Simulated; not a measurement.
**What Si on a P site, symmetric start does to MoP**

The reference is a 20-atom supercell of MoP (space group P-6m2, No. 187; a = 3.241 Å, c = 3.195 Å) at its relaxed geometry.

It is then changed as follows: a neutral Si on a P site, symmetric start, atoms relaxed at fixed cell.

All numbers come from DFT with PBE, PAW potentials and a 420 eV plane-wave cutoff, no spin-orbit coupling, earlier PAW set. Γ-centred 5×6×5 mesh, Fermi–Dirac width 0.05 eV.

| quantity | base | changed | shift |
|---|---|---|---|
| pressure | 0.0 GPa | 1.0 GPa | +1.0 GPa |
| largest displacement of a host atom from its site in the perfect cell | – | 0.03 Å | – |
| mean distance from the defect site to its nearest host atoms | 2.46 Å | 2.49 Å | +0.03 Å |

The cell is small, so the values are those of an ordered compound at a high defect concentration; dilute-limit values will differ. The defect started on the ideal P site; the supercell with the defect has no symmetry (P1), so none constrained the relaxation. The final runs are not spin-polarised. The defect cell, Mo10SiP9, has an odd electron count. The defect cell is not spin-polarised.
